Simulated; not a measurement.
TiAl under a change: tensor shear ε_yz = +2.52 %

Consider TiAl (space group P4/mmm, No. 123; a = 2.8239 Å, c = 4.0746 Å; relaxed with 0.1 eV smearing). Axes: x, y, z lie along a, b, c of the conventional cell.

The change: a pure shear with ε_yz = ε_zy = 0.0252, atoms relaxed at fixed cell.

Calculations: Kohn–Sham DFT with the PBE functional, run with PAW and 420 eV plane waves, spin-orbit coupling left out, earlier PAW set. k-mesh 20×20×14 (Γ-centred); smearing 0.1 eV (Fermi–Dirac).

```csv
quantity,base,changed,shift
volume per atom,16.25 Å³,16.24 Å³,-0.01 Å³
space group,P4/mmm (No. 123),P2/m (No. 10),–
shortest interatomic distance,282.4 pm,280.2 pm,-2.2 pm
energy relative to the base (free energy F),0 meV/atom,+14 meV/atom,+14 meV/atom
"pressure (mean of the normal stresses, compression positive)",0.0 GPa,0.4 GPa,+0.4 GPa
band gap,zero,zero,–
"stress (xx, yy, zz, yz, xz, xy; compression positive)",–,"(0.3, 0.3, 0.5, -5.6, 0.0, 0.0) GPa",–
```

Cost of the whole job for the changed cell (relaxation, final SCF and bands): roughly 60 core-seconds.

The cells carry an imposed strain or load. No phonon test of stability was made. All final runs are without spin polarisation.
